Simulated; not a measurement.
# CdIn2Te4: response to strain

Start from CdIn2Te4 (space group I-4, No. 82).

```xyz
7
Lattice="-3.1169 3.1169 6.2100 3.1169 -3.1169 6.2100 3.1169 3.1169 -6.2100" Properties=species:S:1:pos:R:3 pbc="T T T"
Cd     0.0000     0.0000     0.0000
In     0.0000     0.0000     6.2100
In     0.0000     3.1169     3.1050
Te     1.7452     1.3870     1.7274
Te     1.3870     4.4886    -1.7274
Te     1.3717     1.7300     7.9374
Te     1.7300    -1.3717     4.4826
```

Cartesian axes are those of the cell as printed.

Strains are applied to the cell and any free atomic positions relax.

The values are results of PBEsol (plane waves to 420 eV, PAW, no spin-orbit coupling), not measurements.

Notes on the quantities. energy relative to the base: free energy F.

| variant | electron mass | energy relative to the base | band gap |
|---|---|---|---|
| base | 0.12 mₑ along c, 0.073 mₑ across (at Γ) | 0 meV/atom | 0.80 eV |
| uniaxial strain ε_xx = −3.00 % | – | +3.8 meV/atom | 0.72 eV |
| uniaxial strain ε_xx = −2.25 % | 0.13 mₑ along z, 0.069 mₑ across (at Γ) | +2.1 meV/atom | 0.74 eV |
| uniaxial strain ε_xx = −1.50 % | 0.13 mₑ along z, 0.070 mₑ across (at Γ) | +0.9 meV/atom | 0.77 eV |
| uniaxial strain ε_xx = −0.75 % | 0.13 mₑ along z, 0.072 mₑ across (at Γ) | +0.2 meV/atom | 0.79 eV |

Spin-orbit coupling, missing from the scalar runs, can matter with Te. Masses are band curvatures over ±0.01 Å⁻¹ around the edge. Whether these cells are dynamically stable was not tested.

The program is an electronic-structure code.
